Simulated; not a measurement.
# Carrier doping in NaCl

The parent structure is NaCl in the rock salt structure (space group Fm-3m, No. 225; a = 5.6958 Å).

Carriers are added at fixed cell with a uniform background; the Fermi–Dirac width is that of 300 K.

Level of theory: PBE/PAW, spin-orbit coupling left out.

Notes on the quantities. Fermi level from band edge: Fermi level relative to the doped band's edge (positive inside the band; to 0.05 eV).

```
change                    Fermi level from band edge  gap between the host's bands
------------------------  --------------------------  ----------------------------
undoped                                            –                       5.00 eV
electrons 1.0×10^21 cm⁻³                    +0.75 eV                       4.95 eV
electrons 3.0×10^21 cm⁻³                    +1.40 eV                       4.85 eV
electrons 7.0×10^21 cm⁻³                    +2.05 eV                       4.67 eV
holes 1.0×10^21 cm⁻³                        +0.05 eV                       5.07 eV
holes 3.0×10^21 cm⁻³                        +0.10 eV                       5.23 eV
holes 7.0×10^21 cm⁻³                        +0.15 eV                       5.55 eV
```

Charged cell with a jellium background: band edges are those of the host's band count, energies are not comparable with the neutral cell, and many-body gap narrowing is missing. Stability against distortions was not tested.
